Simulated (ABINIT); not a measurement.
Input and output of a self-consistent single point for KI (Fm-3m, 2 atoms in the cell) (ABINIT).

Method of the run: PBEsol, PAW (JTH v2.0 PBE PAW, files made for PBE) (plane waves; ABINIT).

```
CELL_PARAMETERS angstrom
      0.00000     3.55660     3.55660
      3.55660     0.00000     3.55660
      3.55660     3.55660     0.00000
ATOMIC_POSITIONS crystal
  K  0.00000 0.00000 0.00000
  I  0.50000 0.50000 0.50000
```

Reference input (self-consistent single point, DFT, PBE, plane waves, PAW (JTH v2.0 PBE PAW)): pseudos = [K.GGA_PBE-JTH.xml, I.GGA_PBE-JTH.xml]; ecut = 21 Ha; pawecutdg = 42 Ha; pawxcdev = 0; ixc = 11; occopt = 3; tsmear = 0.05 eV; ngkpt = 7 7 7; nshiftk = 1; shiftk = 0 0 0; potentials = JTH v2.0 PBE PAW; nband = 13. This run's input differs from it in these lines:

```diff
@@ -18,3 +18,3 @@
 pawxcdev 0
-ixc 11
+ixc -116133
 occopt 3
```

Output, abridged:

```
--- !BeginCycle
solver: {iscf: 17, nstep: 60, nline: 4, wfoptalg: 10, }
tolerances: {tolvrs: 1.00E-10, }
...

     iter   Etot(hartree)      deltaE(h)  residm     nres2
 ETOT  1  -40.176842526255    -4.018E+01 1.066E-01 3.423E+00
 ETOT  2  -40.256290663411    -7.945E-02 6.342E-03 1.619E+00
 ETOT  3  -40.254079709475     2.211E-03 1.488E-03 4.297E-01
 ETOT  4  -40.253638586559     4.411E-04 1.243E-03 1.686E-02
 ETOT  5  -40.253743598199    -1.050E-04 4.615E-04 1.103E-02
   [... 5 lines left out ...]
 ETOT 11  -40.253741501090     4.877E-10 3.778E-05 2.929E-07
 ETOT 12  -40.253741500939     1.512E-10 3.445E-05 3.764E-08
 ETOT 13  -40.253741500941    -2.252E-12 2.202E-05 1.764E-10
 ETOT 14  -40.253741500943    -2.039E-12 1.751E-05 3.154E-11
 At SCF step   14       nres2   =  3.15E-11 < tolvrs=  1.00E-10 =>converged.

 Cartesian components of stress tensor (hartree/bohr^3)
  sigma(1 1)=  1.57769964E-05  sigma(3 2)=  0.00000000E+00
  sigma(2 2)=  1.57769964E-05  sigma(3 1)=  0.00000000E+00
  sigma(3 3)=  1.57769964E-05  sigma(2 1)=  0.00000000E+00

 ----iterations are completed or convergence reached----

 reduced coordinates (array xred) for    2 atoms
       0.000000000000      0.000000000000      0.000000000000
       0.500000000000      0.500000000000      0.500000000000
 cartesian forces (eV/Angstrom) at end:
    1     -0.00000000000000    -0.00000000000000    -0.00000000000000
    2     -0.00000000000000    -0.00000000000000    -0.00000000000000
 frms,max,avg= 0.0000000E+00 0.0000000E+00   0.000E+00  0.000E+00  0.000E+00 e/A
   [... lines left out ...]
 Fermi (or HOMO) energy (hartree) =  -0.04965   Average Vxc (hartree)=  -0.26771
   [... lines left out ...]
'-kT*entropy'       :  1.25439292353277E-15
total_energy        : -4.02537415252692E+01
total_energy_eV     : -1.09536001244532E+03
...

-Cartesian components of stress tensor (GPa)         [Pressure= -4.6418E-01 GPa]
- sigma(1 1)=  4.64175182E-01  sigma(3 2)=  0.00000000E+00
- sigma(2 2)=  4.64175182E-01  sigma(3 1)=  0.00000000E+00
- sigma(3 3)=  4.64175182E-01  sigma(2 1)=  0.00000000E+00

 Calculation completed.
```

The run converged in 14 iterations. Against the reference run the pressure goes from 0.35 to -0.46 GPa and the gap on the mesh goes from 3.917 to 3.773 eV.

The starting cell comes from a database of computed structures (which also holds hypothetical and non-ambient phases and stackings), without a prior relaxation at this level. Its lattice was rescaled by a random factor within 2.5 % of one. Spin-orbit coupling is off. The potentials were made for another functional than the one used.
